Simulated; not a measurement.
Time series of an NVE run of composition GaSi15, cell Ga4Si60, first heated far above this temperature, then brought to it, at a temperature that wasn't checked against the liquidus, so perhaps supercooled [in the run: it was liquid; density 2.64 g/cm³]. These are PBE (plane waves, PAW) values and carry that method's errors. Free energies are counted from the first row's. On the run's last frame a denser k-mesh moved the forces by 0.102 eV/Å rms, the static pressure by 0.21 GPa and the free energy by 16 meV/atom, which is about how far such values are converged.

```csv
t (fs),F − F0 (eV),E_kin (eV),P (GPa)
0.0,0.000,14.618,-0.78
192.0,2.367,12.252,0.54
384.0,1.963,12.659,-0.09
576.0,0.752,13.868,-0.40
768.0,1.421,13.196,-1.21
960.0,-0.041,14.660,-0.76
1152.0,2.559,12.062,-0.35
1344.0,1.130,13.491,0.30
1536.0,0.639,13.979,-1.56
1728.0,0.735,13.882,-1.03
1920.0,3.315,11.309,-0.79
2112.0,1.012,13.605,-1.66
2304.0,0.859,13.760,-0.77
2496.0,1.513,13.102,-0.68
2688.0,2.026,12.599,0.18
2880.0,1.125,13.499,-1.39
3072.0,2.687,11.935,-1.01
3264.0,2.504,12.118,-0.79
3456.0,2.336,12.284,-0.51
3648.0,-0.452,15.065,-1.02
3840.0,1.453,13.171,-1.79
4032.0,3.664,10.961,0.07
4224.0,0.448,14.166,-0.67
4416.0,2.593,12.023,0.91
4608.0,0.936,13.684,-1.33
4800.0,2.377,12.247,-0.86
4992.0,1.096,13.522,-1.09
5184.0,2.013,12.609,-1.62
5376.0,1.939,12.682,-1.05
5568.0,3.894,10.731,1.11
5760.0,1.689,12.933,0.19
5952.0,1.702,12.915,0.06
6144.0,1.885,12.734,-0.21
6336.0,1.953,12.668,0.08
```

Estimate the mean temperature and pressure of the run and judge its energy conservation.

With 3N − 3 = 189 degrees of freedom, T = 2⟨E_kin⟩/((3N − 3)k_B) = 1601 ± 6 K over all steps; mean pressure -0.56 ± 0.14 GPa; F + E_kin drifts by 0.00 meV/atom per ps, negligible against the kinetic energy of about 0.20 eV/atom.
